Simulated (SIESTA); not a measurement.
Input and output of a self-consistent single point for Pb (Fm-3m, 1 atom in the cell) (SIESTA).

Method: GGA PBE, numerical atomic orbitals DZP, PseudoDojo PBE standard norm-conserving potentials (rewritten from UPF to PSML) in SIESTA.

```yaml
crystal:
  lattice:
    - [0.00000, 2.46758, 2.46758]
    - [2.46758, 0.00000, 2.46758]
    - [2.46758, 2.46758, 0.00000]
  atoms:
    - { symbol: Pb, position: [0.00000, 0.00000, 0.00000] }
```

Reference input (self-consistent single point, DFT, GGA PBE, numerical atomic orbitals DZP, PseudoDojo PBE standard norm-conserving potentials (rewritten from UPF to PSML)): XC.functional = GGA; XC.authors = PBE; potentials = PseudoDojo PBE standard; PAO.BasisSize = DZP; PAO.EnergyShift = 0.01 Ry; MeshCutoff = 300 Ry; kgrid.MonkhorstPack = 12 12 12; OccupationFunction = MP; OccupationMPOrder = 0; ElectronicTemperature = 100 meV; MaxSCFIterations = 150; SCF.Mixer.Method = Pulay. This run's input differs from it in these lines:

```diff
@@ -26,5 +26,5 @@
 %block kgrid.MonkhorstPack
-   12   0   0  0.0
-    0  12   0  0.0
-    0   0  12  0.0
+    8   0   0  0.5
+    0   8   0  0.5
+    0   0   8  0.5
 %endblock kgrid.MonkhorstPack
```

Output, abridged:

```
        iscf     Eharris(eV)        E_KS(eV)     FreeEng(eV)     dDmax    Ef(eV) dHmax(eV)
   scf:    1    -1901.167355    -1900.644383    -1900.647659  0.570362 -2.753309  2.637802
   scf:    2    -1900.787229    -1900.717596    -1900.720924  0.057110 -2.814695  1.891365
   scf:    3    -1900.845545    -1900.791515    -1900.795002  0.118374 -2.969356  0.037188
   scf:    4    -1900.791207    -1900.791394    -1900.794890  0.006094 -2.982416  0.079018
   scf:    5    -1900.791641    -1900.791535    -1900.795021  0.004437 -2.977918  0.000770
   scf:    6    -1900.791535    -1900.791535    -1900.795021  0.000034 -2.977959  0.000181
   scf:    7    -1900.791535    -1900.791535    -1900.795021  0.000007 -2.977971  0.000041
SCF Convergence by DM+H criterion
max |DM_out - DM_in|         :     0.0000074266
max |H_out - H_in|      (eV) :     0.0000408081
SCF cycle converged after 7 iterations

Using DM_out to compute the final energy and forces

siesta: E_KS(eV) =            -1900.7915

siesta: E_KS - E_eggbox =     -1900.7915

siesta: Atomic forces (eV/Ang):
     1   -0.000000    0.000000    0.000000
   Tot   -0.000000    0.000000    0.000000
   Max    0.000000
   Res    0.000000    sqrt( Sum f_i^2 / 3N )
   Max    0.000000    constrained

Stress tensor Voigt[x,y,z,yz,xz,xy] (kbar):      -41.85      -41.85      -41.85       -5.18       -5.18       -5.18
(Free)E + p*V (eV/cell)    -1900.0101
Target enthalpy (eV/cell)    -1900.7950

siesta: Program's energy decomposition (eV):
siesta: FreeEng =     -1900.795021

siesta: Stress tensor (static) (eV/Ang**3):
   [... lines left out ...]
siesta: Cell volume =         30.049765 Ang**3
siesta:          41.85044827         41.85044827  kBar
   [... lines left out ...]
               6s      6s      6py     6pz     6px     6py     6pz     6px
               5dxy    5dyz    5dz2    5dxz    5dx2-y2 6dxy    6dyz    6dz2
               6dxz    6dx2-y2
   1 14.000   1.582   0.118   0.601   0.601   0.601   0.069   0.069   0.069
              1.982   1.982   1.994   1.982   1.994   0.075   0.075   0.065

              0.075   0.065

mulliken: Qtot =       14.000

Mulliken Atomic Populations:
Atom #   charge [q] valence [e]  Species
     1     0.000000   14.000000  Pb
 Total     0.000000
```

The run converged in 7 iterations. Against the reference run the free energy goes down by 12.6 meV/atom and the pressure goes from 4.66 to 4.19 GPa. Both changes are k-point sampling errors, not properties of Pb. The shifted mesh also breaks the cubic symmetry: the shear stresses of -5.18 kbar are an artefact of it, as they vanish by symmetry in an fcc crystal.

The starting cell has typed, rounded lattice constants, without a prior relaxation at this level. Its lattice was rescaled by up to half a per cent. Values carry the incompleteness of an atom-centred basis.
